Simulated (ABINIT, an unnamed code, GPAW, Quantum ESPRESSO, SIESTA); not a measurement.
# Code comparison for Cr (Im-3m, 2 atoms in the cell)

Self-consistent single point.

```yaml
crystal:
  lattice:
    - [2.88000, 0.00000, 0.00000]
    - [0.00000, 2.88000, 0.00000]
    - [0.00000, 0.00000, 2.88000]
  atoms:
    - { symbol: Cr, position: [0.00000, 0.00000, 0.00000], spin: 1.5 }
    - { symbol: Cr, position: [0.50000, 0.50000, 0.50000], spin: -1.5 }
```
(The spins are starting values, not results.)

Shared settings, as the unnamed code writes them: kpoints.mp_grid.grid = 9 9 9; scf.occupations.method = gaussian; scf.occupations.width = 0.2 eV. Potentials and cutoffs stand in the table.

```json
[
 {"code": "SIESTA", "model": "LDA PW92, numerical atomic orbitals TZP, PseudoDojo LDA standard norm-conserving potentials (rewritten from UPF to PSML)", "pressure (GPa)": "-24.89", "cutoff": "grid 400 Ry"},
 {"code": "Quantum ESPRESSO", "model": "LDA (PZ), GBRV 1.5 ultrasoft (LDA) pseudopotentials", "pressure (GPa)": "-22.44", "cutoff": "50 Ry"},
 {"code": "unnamed code", "model": "LDA (PW92), default PAW files made with PBE", "pressure (GPa)": "-23.28", "cutoff": "420 eV"},
 {"code": "ABINIT", "model": "LDA (PW92), PAW (JTH v2.0 LDA PAW)", "pressure (GPa)": "-20.50", "cutoff": "30 Ha"},
 {"code": "GPAW", "model": "LDA (Perdew-Wang 92), GPAW PAW datasets LDA (gpaw-data 1.0.1)", "pressure (GPa)": "-23.32", "cutoff": "850 eV"}
]
```

The moments shrank well below their start of 1.5 μB but stayed antiferromagnetic in the unnamed code (0.37 μB per atom), Quantum ESPRESSO (0.44 μB) and GPAW (0.64 μB). Site moments depend on how each code divides space among the atoms.

The spread over the programs that give each value: pressure within 4.39 GPa.

SIESTA uses small atom-centred bases, whose incompleteness enters pressures, forces and empty levels differently from a plane-wave cutoff. The unnamed code's pressure is given at a fixed set of plane waves, as the other plane-wave codes print theirs; with its correction for the finite basis it is -23.13 GPa. The same LDA comes in different parametrisations, which differ slightly. In the pressure, SIESTA (by 2.03) and ABINIT (by 2.36) lie more than 1 GPa from the median of the plane-wave programs.

The starting cell has typed, rounded lattice constants, without a prior relaxation at this level.

Left out of this page: Elk (not drawn, or without a comparable value).

Keys are those of the unnamed code.
